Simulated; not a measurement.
The parent structure is HgTe in the zinc blende structure (space group F-43m, No. 216; a = 6.5734 Å).

Now apply this change: Cd takes the place of Hg on all its sites, then cell and atoms are relaxed.

Levels (PAW, earlier PAW set): r2SCAN (500 eV, spin-orbit coupling left out); HSE06 (420 eV, no spin-orbit coupling); HSE06+SOC (420 eV, with spin-orbit coupling).

One geometry, relaxed with r2SCAN, under each level:

The valence-band top lists the three highest levels at Γ (Kramers pairs under SOC), from the VBM.

| level | band gap | lowest conduction level above the VBM at special points | valence-band top at Γ |
|---|---|---|---|
| r2SCAN | 1.16 eV | Γ 1.16 eV; L 2.20 eV; X 2.97 eV | 0.00, 0.00, 0.00 eV |
| HSE06 | ? | ? | – |
| HSE06+SOC | 1.21 eV | Γ 1.21 eV; L 2.30 eV; X 3.05 eV | 0.00, 0.00, -0.94 eV |

Task: Give the withheld HSE06 results.

Result: 
- HSE06, band gap: 1.51 eV
- HSE06, lowest conduction level above the VBM at special points: Γ 1.51 eV; L 2.60 eV; X 3.35 eV

Single points use the geometry relaxed with r2SCAN. Differences between runs with and without spin-orbit coupling are approximate. Spin-orbit coupling, missing from the scalar runs, can matter with Te. Whether these cells are dynamically stable was not tested. The runs without spin-orbit coupling are not spin-polarised. The parent HgTe is a zero-gap semimetal in reality too, with an inverted band order at Γ.
